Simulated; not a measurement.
Consider VO₂ in the rutile structure (space group P4_2/mnm, No. 136; a = 4.5836 Å, c = 2.8386 Å; ferromagnetic).

Method: PBE (plane waves to 420 eV, PAW, no spin-orbit coupling).

Before the change:

```
Property                        Result
-----------------------------  -------
Shortest interatomic distance  1.922 Å
```

Now apply this change: the non-magnetic state is imposed and the cell is relaxed again.

**Question.** What does the calculation give for the shortest interatomic distance and energy relative to the base after the change?

**Answer.** The shortest interatomic distance drops by 0.010 Å, from 1.922 Å to 1.912 Å; the energy grows by 0.03 eV/atom (to 0.01 eV only: unlike meshes or grids).

The magnetic state is the one reached from the starting moments; the real material's order can differ, and small cells can't hold many antiferromagnetic ones. No phonon test of stability was made. No Hubbard U is applied, and correlation can decide whether such a compound is a metal. The base started in Pnnm and relaxed to P4_2/mnm at this level. Spin-polarised in the final run: base; the other runs are not.

The program is an electronic-structure code.
